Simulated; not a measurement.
Input:

```yaml
crystal:
  lattice:
    - [3.07874, 0.00000, 0.00000]
    - [0.00000, 3.07874, 0.00000]
    - [1.53937, 1.53937, 2.17699]
  atoms:
    - { symbol: Si, position: [0.75000, 0.25000, 0.50000] }
    - { symbol: C, position: [0.00000, 0.00000, 0.00000] }
```

Space group of this cell: F-43m, zinc blende. The cell is taken as given.

The numbers are results of r2SCAN (plane waves, PAW), not measurements.

The current runs along the normal of the first two printed vectors; no spin-orbit coupling. Scaled by the factor s: both lengths across the current (ions clamped). Meshes 14×14×14 and 10×10 across the current in all rows. κ is read at the energy grid point nearest mid-gap (steps of 0.1 eV at s = 1.00 and 0.09 eV in the other rows), which can shift it by some 0.002 1/Å.

```json
[
 {"s": "0.98", "mean pressure (GPa)": "10.3", "slowest mid-gap decay constant κ (1/Å)": "?"},
 {"s": "1.00", "mean pressure (GPa)": "0.4", "slowest mid-gap decay constant κ (1/Å)": "0.210"},
 {"s": "1.02", "mean pressure (GPa)": "-8.0", "slowest mid-gap decay constant κ (1/Å)": "0.218"}
]
```

### Question
Take the slope of the slowest mid-gap decay constant κ against ln s from the two given rows, extrapolate to s = 0.98, and say what the run there gives.

### Answer
Slope = (0.218 − 0.210) / ln 1.02 = 0.404 1/Å. The line gives 0.210 + (0.404) × ln 0.98 = 0.202 1/Å. The run gives 0.204 1/Å, which agrees with the line within what the energy grid resolves, so the difference is no sign of curvature.
